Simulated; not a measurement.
bcc Co (0 0 1) on tetragonal BaTiO3 (0 0 1) (film strained to the substrate, started from cuts of the bulks and a machine-learned relaxation; slabs Ba4Ti4O12 and Co16, which can lie off the formulas; started ferromagnetic)

A periodic stack without vacuum, bcc Co (0 0 1) on tetragonal BaTiO3 (0 0 1) (film strained to the substrate, started from cuts of the bulks and a machine-learned relaxation; slabs Ba4Ti4O12 and Co16, which can lie off the formulas; started ferromagnetic): substrate slab Ba4Ti4O12, film Co16, surface cells [[0, 1], [-1, 0]] and [[-1, 1], [-1, -1]], film strained by +0.3 and +0.3 %, outermost planes OTi/BaO and Co/Co as cut, which need not be the usual terminations and can put a slab off its formula.

The start was prepared with a machine-learned potential, and the result is one local minimum, with the in-plane cell held and forces under 0.04 eV/Å; the film can end far from its bulk form.

The numbers are results of PBE (plane waves to 420 eV, PAW), not measurements. Spin–orbit coupling is left out; PBE gaps are too small against experiment. Its k-point mesh 8×8×1, Fermi–Dirac width 0.05 eV.

The interface area is 15.9 Å², the period is 29.17 Å and the heights between the nearest atoms of the two slabs at the two interfaces is 3.22 and 1.91 Å. The Co–Ti contacts across the interfaces within 1.22 times the sum of covalent radii comes out as 5, mean 2.96 Å and the Ba–Co contacts across the interfaces within 1.22 times the sum of covalent radii is 3, mean 3.87 Å. The Co–O contacts across the interfaces within 1.22 times the sum of covalent radii is 2, mean 1.92 Å.

```
CELL_PARAMETERS angstrom
      3.98519     0.00027     0.09224
      0.00048     3.98547    -0.05200
      2.69959     0.26793    29.24390
ATOMIC_POSITIONS crystal
  Ba 0.08730 0.91758 0.10474
  Ti 0.64838 0.41673 0.03581
  O  0.59369 0.41998 0.09956
  O  0.64518 0.91680 0.03128
  O  0.14853 0.41667 0.03123
  Ba 0.96304 0.91536 0.24727
  Ti 0.51208 0.40653 0.17856
  O  0.47003 0.42280 0.24177
  O  0.53551 0.92986 0.17288
  O  0.03861 0.42667 0.17285
  Ba 0.85032 0.91562 0.39024
  Ti 0.41541 0.40599 0.32142
  O  0.34824 0.42253 0.38447
  O  0.40018 0.93033 0.31570
  O  0.89739 0.42706 0.31573
  Ba 0.73604 0.91670 0.53363
  Ti 0.29473 0.41172 0.46494
  O  0.22834 0.42388 0.52686
  O  0.28336 0.92619 0.45962
  O  0.78191 0.42498 0.45965
  Co 0.86582 0.90596 0.68786
  Co 0.49164 0.40556 0.68796
  Co 0.03346 0.40457 0.64391
  Co 0.39609 0.90453 0.64609
  Co 0.79013 0.90871 0.78073
  Co 0.40964 0.40809 0.78081
  Co 0.94776 0.40727 0.73488
  Co 0.32857 0.90685 0.73530
  Co 0.71909 0.91159 0.87256
  Co 0.32370 0.41065 0.87259
  Co 0.86835 0.41013 0.82661
  Co 0.25368 0.90938 0.82681
  Co 0.65798 0.91447 0.96581
  Co 0.22713 0.41371 0.96572
  Co 0.77689 0.41312 0.91997
  Co 0.18721 0.91212 0.92002
```
Starting moments (μB, in the order of the record's atoms Ba Ti O O O Ba Ti O O O Ba Ti O O O Ba Ti O O O Co Co Co Co Co Co Co Co Co Co Co Co Co Co Co Co): 0.0 0.0 0.0 0.0 0.0 0.0 0.0 0.0 0.0 0.0 0.0 0.0 0.0 0.0 0.0 0.0 0.0 0.0 0.0 0.0 1.8 1.8 1.8 1.8 1.8 1.8 1.8 1.8 1.8 1.8 1.8 1.8 1.8 1.8 1.8 1.8.
